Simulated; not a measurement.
Starting structure for the (100) surface of zinc-blende CuI in its 1x1 cell (cut with top plane Cu, bottom plane I), relaxed from an ideal cut (the real face may reconstruct), with unlike faces, outermost plane spacing 1.52 Å in the ideal cut, from a spin-polarised start.

```yaml
crystal:
  lattice:
    - [4.29921, 0.00000, 0.00000]
    - [0.00000, 4.29921, 0.00000]
    - [0.00000, 0.00000, 27.00000]
  atoms:
    - { symbol: I, position: [0.00000, 0.50000, 0.30296] }
    - { symbol: Cu, position: [0.50000, 0.50000, 0.35926] }
    - { symbol: I, position: [0.50000, 0.00000, 0.41556] }
    - { symbol: Cu, position: [0.00000, 0.00000, 0.47185] }
    - { symbol: I, position: [0.00000, 0.50000, 0.52815] }
    - { symbol: Cu, position: [0.50000, 0.50000, 0.58444] }
    - { symbol: I, position: [0.50000, 0.00000, 0.64074] }
    - { symbol: Cu, position: [0.00000, 0.00000, 0.69704] }
```

These are PBE (plane waves to 420 eV, PAW) values and carry that method's errors.

Model: 8-atom slab, Cu4I4, 10.6 Å thick at the start, 6x6x1 mesh, Fermi-Dirac 0.025 eV, dipole correction, all atoms relaxed; start symmetry kept, larger cells not searched; spin-polarised from one start with parallel moments (other orders not tried), no spin-orbit, no U.

### Question
Which atoms move most when this structure relaxes, how far, and what energy is gained?

### Answer
the energy falls by 0.18 eV. The run ends with a moment of 0.3 μB a cell, a value that depends on the mesh. Moves over a fifth of the largest (Å, atoms counted from 1):

```json
[
 {"atom": "Cu8", "Δx": "0.00", "Δy": "0.00", "Δz": "-0.17"},
 {"atom": "Cu2", "Δx": "0.00", "Δy": "0.00", "Δz": "-0.14"},
 {"atom": "I7", "Δx": "0.00", "Δy": "0.00", "Δz": "0.14"},
 {"atom": "I5", "Δx": "0.00", "Δy": "0.00", "Δz": "0.10"},
 {"atom": "I3", "Δx": "0.00", "Δy": "0.00", "Δz": "0.08"},
 {"atom": "I1", "Δx": "0.00", "Δy": "0.00", "Δz": "0.05"},
 {"atom": "Cu4", "Δx": "0.00", "Δy": "0.00", "Δz": "-0.05"}
]
```

Path of the relaxation:

| step | E − E_final (eV) |
|---|---|
| 1 | 0.185 |
| 2 | 0.043 |
| 3 | 0.008 |
| 4 | 0.000 |
| 5 | 0.000 |
